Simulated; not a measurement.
In a bare Pt wire along [100], 25 atoms a period, spin-degenerate bands cross the Fermi level 30 times between Γ and the zone edge.

Level of theory: PBE (plane waves to 420 eV, PAW). Mesh 1×1×16. No spin polarisation, so a magnetic state wasn't tested. Periodic along z alone, with about 9 Å of vacuum beside it. An idealised model, cut from fcc Pt along [100], but with its period shrunk to 2.68 Å, far below the cube edge of fcc Pt, and its cross-section widened. It is thus no longer fcc but a body-centred tetragonal wire. Symmetry and one short period hold its shape; lower forms weren't sought. Values not marked SOC lack spin–orbit coupling.

### Question
What are the conductance and the two-terminal resistance of a perfect, endless piece?

### Answer
Each crossing on the half of the zone with k > 0 has a partner at −k, so it gives one mode in each direction. Counting spin there are 60 modes, each carrying e²/h = 38.74 μS. G = 60 × 38.74 = 2324.4 μS and R = 1/G = 0.43 kΩ, whatever the length. Scattering by phonons, roughness and contacts can only raise R.
